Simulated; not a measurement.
# By hand: energy of one form of Si over another

This concerns the energy of one form of Si over another. The value is E(A) − E(B), in meV per atom.

A: Si (R-3), 8 atoms in the cell; this is a cell whose start was taken from, or built on, an entry of a structure database, and that this text hasn't matched to a measured one.
```
Si
1.0
    0.00000     0.00000     5.66289
   -4.72194    -2.72622    -1.88763
    4.72194    -2.72622    -1.88763
Si
8
Direct
  0.52166   0.50186   0.80374
  0.47834   0.49814   0.19626
  0.71792   0.19626   0.69811
  0.28208   0.80374   0.30189
  0.01981   0.30189   0.49814
  0.98019   0.69811   0.50186
  0.71398   0.00000   0.00000
  0.28602   0.00000   0.00000
```

B: Si (Ia-3), 8 atoms in the cell; this is a cell whose start was taken from, or built on, an entry of a structure database, and that this text hasn't matched to a measured one.
```
Si
1.0
   -3.32896     3.32896     3.32896
    3.32896    -3.32896     3.32896
    3.32896     3.32896    -3.32896
Si
8
Direct
  0.20300   0.20300   0.20300
  0.79700   0.79700   0.79700
  0.00000   0.29700   0.50000
  0.00000   0.70300   0.50000
  0.29700   0.50000   0.00000
  0.70300   0.50000   0.00000
  0.50000   0.00000   0.29700
  0.50000   0.00000   0.70300
```

Method: PAW, neutral cells at 0 K with nuclei at rest, on structures from PBE. The program runs with its default PAW set. Other levels take these structures. The lattices are those relaxed with PBE, so at other levels the solids can be strained, which adds to the spread. A dispersion term (D3(BJ), or D4 for r2SCAN) was computed beside these levels and is taken off wherever the name lacks it.

Total energies of the cells in eV, at zero smearing width. They compare only within one column; the weights balance every element.

```json
[
 {"cell": "A: Si (R-3)", "atoms": "8", "weight": "+1", "PBE": "-5085.20571", "PBEsol": "-4970.98859"},
 {"cell": "B: Si (Ia-3)", "atoms": "8", "weight": "−1", "PBE": "-5085.22156", "PBEsol": "-4970.96115"}
]
```

PBE: (-5085.20571) − (-5085.22156) = 0.016 eV; dividing by 8 atoms gives 2 meV/atom.

PBEsol: (-4970.98859) − (-4970.96115) = -0.027 eV; dividing by 8 atoms gives -3 meV/atom.
